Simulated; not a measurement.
The parent structure is CdSe in the zinc blende structure (space group F-43m, No. 216; a = 6.0818 Å). Axes: x, y, z lie along the cube axes.

Level of theory: PBEsol, no spin-orbit coupling.

Before the change:

- Band gap = 0.48 eV
- Shortest interatomic distance = 2.634 Å
- Valence-band top at Γ = 0.00, 0.00, 0.00 eV

One thing is altered: the cell is stretched by 1.55 % along z with no lateral relaxation; the atoms relax in the strained cell.

Q: Estimate the effect on the stress.

A: The stress (xx, yy, zz, yz, xz, xy; compression positive) amounts to (-0.68, -0.68, -0.98, 0.00, 0.00, 0.00) GPa.

Q: Estimate the effect on the band gap.

A: The band gap decreases by 0.05 eV (0.48 eV → 0.43 eV).

Q: Estimate the effect on the shortest interatomic distance.

A: The shortest interatomic distance rises by 0.0137 Å, from 2.634 Å to 2.647 Å.

Q: What happens to the valence-band top at Γ?

A: The valence-band top at Γ (three highest levels, from the VBM) goes from 0.00, 0.00, 0.00 eV to 0.00, 0.00, -0.05 eV.

No phonon test of stability was made.
